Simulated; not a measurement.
## CH3 on the 1x1 (111) surface of fcc Pt, one in a 2x2 cell, started at the site 'bridge Pt-Pt (span 2.8 Å)'

The numbers are results of r2SCAN, at the PBE geometry (plane waves to 500 eV, PAW), not measurements.

Model: 20-atom slab, 6.9 Å thick at the start under the adsorbate (thin: gaps and levels are the slab's own), 6x6x1 mesh, Fermi-Dirac 0.1 eV, dipole correction, single point; no symmetry held, on the structure that PBE left; no spin, no spin-orbit, no U, no dispersion correction. At the end it is bonded to Pt. In PBE it is, or lies within 0.03 eV of, the lowest of the starts that converged; the order may differ at this level.

```
Quantity                                                                                                                                         Result
--------------------------------------------------------------------------------------  ---------------------------------------------------------------
adsorption energy against CH4(g) − ½ H2(g) at the same level                                                                                    0.31 eV
work function of the top face                                                                                                                   4.91 eV
change of the work function                                                                                                                    -0.84 eV
change of the step from the bottom to the top vacuum level, against the clean slab                                                             -0.82 eV
height of the binding atom over the mean of the host atoms within 0.3 Å of the top one                                                          2.239 Å
nearest host atoms of the binding atom                                                                         Pt at 2.07 Å, Pt at 3.62 Å, Pt at 3.62 Å
note                                                                                    in the relaxation the adsorbate left its starting site by 1.4 Å
cost                                                                                                                             roughly 6 core-minutes
```

A negative adsorption energy means that the adsorbate is more stable on the surface than in its reference.
